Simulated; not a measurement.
**A constructed model of the (0001) surface of hcp Ru, a pseudomorphic layer of Ge in the other hollow (bottom of the slab: a bare face, its two planes held)**

All values below come from PBE (plane waves to 420 eV, PAW).

Slab: 7 atoms, 13.0 Å thick at the start with caps and adatoms (thin: gaps and levels are the slab's own); k 16x16x1, smearing 0.1 eV, dipole-corrected; 2 atoms held, the rest relaxed; symmetry of the start imposed; no spin, no spin-orbit, no U. In PBE it lies 0.03 eV a 1x1 cell over the lowest computed structure of the same composition (a pseudomorphic layer of Ge in the host's stacking).

The work function of the top face is 4.50 eV, the energy released by relaxation comes out as 0.026 eV and the cost is about 4 core-minutes (a rough figure).
